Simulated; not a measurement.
Take HfS₂ in the CdI2 type structure (space group P-3m1, No. 164; layered, stacked along the Cartesian z axis) as the base.

```
CELL_PARAMETERS angstrom
      3.60570     0.00000     0.00000
     -1.80285     3.12262     0.00000
      0.00000     0.00000     5.76762
ATOMIC_POSITIONS crystal
  Hf 0.00000 0.00000 0.00000
  S  0.33333 0.66667 0.25252
  S  0.66667 0.33333 0.74748
```

Cartesian axes are those of the cell as printed.

Level of theory: PBE-D3(BJ), scalar-relativistic without spin-orbit coupling.

One thing is altered: uniaxial strain ε_xx = −1.00 %, all other strain components held at zero; the atoms relax in the strained cell.

Problem. Predict the stress tensor and what it implies for the stiffness.

Solution. Stress of the strained cell less that of the base (GPa, compression positive):
```
   1.48    0.00    0.00
   0.00    0.26   -0.03
   0.00   -0.03    0.08
```

Then −Δσ_ii/ε with ε = -0.0100 gives relaxed-ion elastic constants: C11 ≈ 148 GPa and C12 ≈ 26 GPa.

No phonon test of stability was made.
